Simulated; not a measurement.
Step 2 of the relaxation of Sr on the Hf site + O vacancy in polar orthorhombic HfO2, charge 0: positions (Å) and forces (eV/Å). All values below come from PBE, PAW (plane waves to 420 eV). 2×2×2 shifted k-points, no spin polarisation. The relaxation began from host sites, with small random moves.

```
95
Lattice="10.5877 0.0000 0.0000 0.0000 10.1382 0.0000 0.0000 0.0000 10.2024" Properties=species:S:1:pos:R:3:forces:R:3 pbc="T T T"
Sr     0.1681     1.3270     1.3395   -0.9057    0.3136    0.2556
Hf     2.4967     1.3610     3.8908   -0.5314   -0.4208   -0.0630
Hf     2.8112     3.6952     1.3213   -0.2417    0.1861   -0.2969
Hf     5.1185     3.7217     3.8657   -0.0941    0.0566    0.0894
O      0.7588     0.2795     3.2999    0.5494    0.2386    0.7657
O      1.2993     2.8514    -0.0422    0.6187    0.2396    0.1043
O      1.4737     2.8139     2.7201   -0.3579    0.2790   -0.0640
O      2.0423     0.3177     0.5253    0.4268   -0.5529   -0.3424
O      3.3618     4.7337     3.1525    0.1966    0.2452    0.1328
O      3.8753     2.3469     0.0549    0.1283   -0.1162   -0.0525
O      4.0828     2.3498     2.6021    0.2799   -0.0141   -0.0541
O      4.5851     4.7248     0.5928   -0.0076    0.0919    0.0428
Hf     0.1828     1.3312     6.4309    0.2572   -0.0455   -0.2923
Hf     2.4585     1.3534     8.9784    0.3366    0.0104    0.2500
Hf     2.8252     3.7340     6.4383   -0.0170   -0.2828   -0.0482
Hf     5.1068     3.7307     8.9758   -0.1052   -0.2633    0.0027
O      0.7201     0.3369     8.2233   -0.1392    0.0450    0.0859
O      1.2017     2.7203     5.1872    0.1225    0.0317    0.1893
O      1.4293     2.7296     7.6741   -0.1692   -0.1219   -0.0659
O      1.9549     0.3549     5.7146    0.0981   -0.0711    0.3588
O      3.3584     4.7279     8.2441   -0.0140    0.0627   -0.0284
O      3.8557     2.3551     5.1466    0.1144    0.0879    0.2198
O      4.0734     2.3523     7.6968    0.0649    0.0537    0.0552
O      4.5833     4.7233     5.6918    0.0807    0.1475   -0.0426
Hf     0.1764     6.4444     1.2861    0.0134   -0.0418    0.1001
Hf     2.5093     6.4465     3.8867   -0.0462   -0.1840   -0.3317
Hf     2.8145     8.7906     1.3231   -0.0752    0.4203   -0.2392
Hf     5.1114     8.7805     3.8707   -0.0948   -0.1883    0.0212
O      0.7259     5.4446     3.1415    0.1357    0.5356    0.0460
O      1.2272     7.7888     0.0343   -0.0869   -0.0217   -0.0475
O      1.4450     7.7625     2.6004   -0.0454    0.2686   -0.1120
O      1.9286     5.4222     0.6107    0.0999    0.1235    0.0108
O      3.3757     9.7971     3.1389    0.0190   -0.0266    0.0205
O      3.8629     7.4138     0.0481    0.0141   -0.0561    0.0107
O      4.0801     7.4101     2.6046    0.1121   -0.0608    0.1004
O      4.6018     9.7858     0.5955    0.2553   -0.1562    0.0177
Hf     0.1772     6.4342     6.4370    0.2264    0.1866    0.1435
Hf     2.4648     6.4183     8.9820    0.0718    0.0135    0.1233
Hf     2.8174     8.7945     6.4332    0.1015    0.1898    0.1896
Hf     5.1208     8.7835     8.9748   -0.1500    0.2111    0.0632
O      0.7098     5.4065     8.2470   -0.0632   -0.0318   -0.0022
O      1.2244     7.7809     5.1533   -0.0946    0.1399    0.0594
O      1.4408     7.7875     7.7036   -0.0261   -0.1325   -0.1675
O      1.9319     5.4138     5.6899   -0.1158   -0.1384   -0.1047
O      3.3734     9.7910     8.2343    0.0544   -0.0168   -0.1232
O      3.8715     7.4197     5.1590    0.0362   -0.0215   -0.0338
O      4.0860     7.4052     7.6950   -0.0212   -0.0270    0.0579
O      4.5871     9.7983     5.6887    0.0225   -0.0498   -0.0611
Hf     5.4642     1.3407     1.3197   -0.0951    0.0019   -0.2383
Hf     7.6595     1.2470     3.9980   -0.3871    0.1064   -0.0788
Hf     8.0273     3.8363     1.2251   -0.2874   -0.0630    0.4282
Hf    10.5600     3.8569     3.9500   -0.2845    0.0716    0.7818
O      5.9791     0.3310     3.1507    0.0579    0.0342    0.1506
O      6.4772     2.7019     0.0286   -0.2271    0.3064    0.0763
O      6.7925     2.6995     2.5873    0.6447   -0.4474    0.0370
O      7.2243     0.3330     0.6105    0.0037    0.1326   -0.1487
O      8.6942     4.5748     3.1275    0.3858   -0.3993   -0.1267
O      9.0216     2.4423     0.0569    0.1149    0.2895   -0.1459
O      9.8516     4.7222     0.6415    0.1972   -0.0617   -0.1652
Hf     5.4441     1.3475     6.4498   -0.4311    0.1750    0.2974
Hf     7.7691     1.3685     8.9996   -0.2270   -0.3832   -0.1830
Hf     8.1195     3.7098     6.4271   -0.2805    0.0993   -0.1446
Hf    10.4530     3.6794     8.9691   -0.2029    0.4929    0.2635
O      6.0035     0.3410     8.2468    0.0294    0.0346    0.0704
O      6.4927     2.7232     5.1524   -0.2030   -0.2548    0.2201
O      6.7267     2.7156     7.6925    0.1659    0.0617   -0.0123
O      7.1951     0.3175     5.7340   -0.0513    0.0505   -0.0855
O      8.6532     4.7267     8.2265   -0.0612    0.0467    0.0011
O      9.1199     2.3522     5.0475    0.5222   -0.0568   -0.8502
O      9.3794     2.3461     7.6728   -0.0514   -0.1229   -0.0289
O      9.8838     4.7412     5.7027    0.1168   -0.0654   -0.0009
Hf     5.4373     6.4376     1.3152   -0.1657    0.1659    0.1035
Hf     7.7752     6.4033     3.8746   -0.0283   -0.1143   -0.2533
Hf     8.1360     8.7778     1.3037   -0.2008   -0.2501   -0.1176
Hf    10.4348     8.7964     3.8804   -0.0238   -0.3719    0.0796
O      6.0370     5.3892     3.1247    0.0742   -0.0630   -0.1016
O      6.5008     7.7611     0.0399    0.0998    0.3065   -0.0600
O      6.7332     7.7743     2.6122   -0.1311   -0.0113    0.0330
O      7.1874     5.4542     0.5621    0.0267   -0.0929   -0.2193
O      8.6613     9.8259     3.1602    0.0687    0.5184   -0.3630
O      9.1478     7.3479     0.0316   -0.0981   -0.5692   -0.1863
O      9.3654     7.3940     2.5943   -0.0648   -0.0532    0.1053
O      9.8042     9.6218     0.5259   -0.1921   -0.4048   -0.3606
Hf     5.4684     6.4194     6.4250   -0.0817   -0.0677    0.0096
Hf     7.7749     6.4275     8.9401    0.0037    0.0222   -0.1063
Hf     8.1293     8.7659     6.4419    0.0737   -0.2067   -0.0900
Hf    10.3965     8.7946     8.9780    0.0370    0.0399    0.1982
O      6.0084     5.4059     8.2412    0.0093    0.0585   -0.1162
O      6.5163     7.7813     5.1398    0.1157   -0.1084   -0.0084
O      6.7179     7.7902     7.6888    0.1440    0.0083   -0.0204
O      7.2293     5.3957     5.6758    0.0850   -0.1023    0.0931
O      8.6482     9.7985     8.2127   -0.0659    0.1393    0.0286
O      9.1386     7.3865     5.1533    0.2119    0.1076    0.1263
O      9.3742     7.4044     7.6888   -0.1753    0.1300    0.0139
O      9.8620     9.8035     5.6865   -0.2017   -0.2659    0.1502
```

The cell's energy here lies 0.93 eV above the relaxed end, reached after 6 steps.
